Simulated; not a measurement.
Start of a relaxation of LaB6 (1 1 0) on Si0.5Ge0.5, ordered in pairs of (001) planes (1 1 0) (film strained to the substrate, started from cuts of the bulks and a machine-learned relaxation), prepared with a machine-learned potential:

```
CELL_PARAMETERS angstrom
      3.96328     0.00000     0.00951
      3.96328     5.60267     0.00910
     -1.91341    -2.33655    28.57096
ATOMIC_POSITIONS crystal
  Ge 0.23501 0.06929 0.10416
  Ge 0.45559 0.77782 0.03670
  Ge 0.25405 0.11531 0.24170
  Ge 0.51265 0.82331 0.17257
  Ge 0.24668 0.17345 0.37851
  Ge 0.52270 0.87550 0.31023
  Ge 0.39359 0.18437 0.52157
  Ge 0.49335 0.94019 0.44772
  Si 0.22023 0.51850 0.03190
  Si 0.49009 0.31523 0.10170
  Si 0.26197 0.57437 0.17208
  Si 0.50395 0.36490 0.24088
  Si 0.27217 0.62592 0.31041
  Si 0.49745 0.42177 0.37994
  Si 0.24105 0.69007 0.44885
  Si 0.27974 0.56338 0.52384
  La 0.82768 0.41911 0.61855
  B  0.65768 0.06149 0.58210
  B  0.98915 0.77149 0.64498
  B  0.99640 0.74284 0.58091
  B  0.66178 0.08935 0.64496
  B  0.53728 0.90838 0.61337
  B  0.11723 0.92149 0.61354
  La 0.32772 0.96264 0.72186
  B  0.17136 0.60697 0.69070
  B  0.48631 0.31859 0.75396
  B  0.48265 0.29162 0.69079
  B  0.17322 0.63284 0.75407
  B  0.02978 0.46367 0.72243
  B  0.62616 0.46217 0.72246
  La 0.83247 0.50798 0.83142
  B  0.67415 0.15108 0.79894
  B  0.99133 0.86456 0.86276
  B  0.98924 0.83691 0.79929
  B  0.67530 0.17781 0.86179
  B  0.53598 0.00658 0.83074
  B  0.13020 0.00759 0.83085
  La 0.33550 0.05378 0.93917
  B  0.18170 0.69605 0.90792
  B  0.51287 0.38179 0.96962
  B  0.49081 0.37897 0.90722
  B  0.18784 0.72516 0.97412
  B  0.04367 0.55077 0.93906
  B  0.63510 0.54566 0.93940
```

These are PBE (plane waves to 420 eV, PAW) values and carry that method's errors. Scalar-relativistic, without spin–orbit coupling; the runs are not spin-polarised. Its k-point mesh 8×5×1, Fermi–Dirac width 0.05 eV.

Held fixed: cell quantities a, b, gamma; free forces relaxed under 0.04 eV/Å.

Problem. What does it relax into, and how much energy is released?

Solution. The energy falls by 1.321 eV, and the end has space group P1.

```
CELL_PARAMETERS angstrom
      3.96329    -0.00001     0.00566
      3.96334     5.60259    -0.02375
     -1.94047    -2.48445    28.29612
ATOMIC_POSITIONS crystal
  Ge 0.19948 0.05507 0.10460
  Ge 0.46114 0.75959 0.03472
  Ge 0.20585 0.11513 0.24350
  Ge 0.47022 0.81785 0.17362
  Ge 0.20612 0.18149 0.38342
  Ge 0.46987 0.88470 0.31353
  Ge 0.25512 0.23074 0.52334
  Ge 0.47109 0.94698 0.45265
  Si 0.23975 0.49407 0.03483
  Si 0.45764 0.29732 0.10515
  Si 0.21770 0.57063 0.17420
  Si 0.45668 0.36443 0.24382
  Si 0.21914 0.63555 0.31362
  Si 0.45815 0.42950 0.38330
  Si 0.21939 0.70216 0.45252
  Si 0.40608 0.51424 0.52329
  La 0.84717 0.41305 0.62356
  B  0.66361 0.05141 0.58209
  B  0.00815 0.76709 0.64466
  B  0.02872 0.74075 0.58078
  B  0.69024 0.07806 0.64524
  B  0.55803 0.89861 0.61348
  B  0.13864 0.91917 0.61358
  La 0.34863 0.95946 0.72201
  B  0.19404 0.60129 0.69044
  B  0.50361 0.31910 0.75340
  B  0.50375 0.28715 0.69075
  B  0.19311 0.63034 0.75320
  B  0.04785 0.46023 0.72220
  B  0.64914 0.45916 0.72222
  La 0.84989 0.50944 0.82923
  B  0.69242 0.15134 0.79781
  B  0.00890 0.86730 0.85983
  B  0.00474 0.83986 0.79755
  B  0.69205 0.17899 0.86036
  B  0.54896 0.00962 0.82878
  B  0.14977 0.00957 0.82883
  La 0.35081 0.05744 0.93339
  B  0.20120 0.69922 0.90420
  B  0.48761 0.42023 0.96817
  B  0.50116 0.38785 0.90516
  B  0.20698 0.73489 0.96678
  B  0.04195 0.56732 0.93586
  B  0.65625 0.55331 0.93603
```
